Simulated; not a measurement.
## Response to strain in Sn

The parent structure is Sn (space group I4_1/amd, No. 141; a = 5.950 Å, c = 3.214 Å; relaxed with 0.1 eV smearing). Axes: x, y, z lie along a, b, c of the conventional cell.

Strains are applied to the cell and any free atomic positions relax; under biaxial strain the out-of-plane vector relaxes too.

The values are results of PBE, PAW, 420 eV (without spin-orbit coupling), earlier PAW set, not measurements.

Candidates:
(a) uniaxial strain ε_xx = +1.31 %
(b) biaxial strain −3.35 %, plane normal [001], relaxed out of plane
(c) tensor shear ε_yz = −2.17 %
(d) uniaxial strain ε_zz = −0.37 %
(e) biaxial strain −4.59 %, plane normal [001], relaxed out of plane

Notes on the quantities. energy relative to the base: free energy F.

Problem. Order them by energy relative to the base, lowest first.

Solution. (d) uniaxial strain ε_zz = −0.37 % (+0.1 meV/atom), (a) uniaxial strain ε_xx = +1.31 % (+0.9 meV/atom), (c) tensor shear ε_yz = −2.17 % (+3.2 meV/atom), (b) biaxial strain −3.35 %, plane normal [001], relaxed out of plane (+20 meV/atom), (e) biaxial strain −4.59 %, plane normal [001], relaxed out of plane (+39 meV/atom)

A biaxial case was relaxed in a doubled cell and then solved in the primitive one. Whether these cells are dynamically stable was not tested.
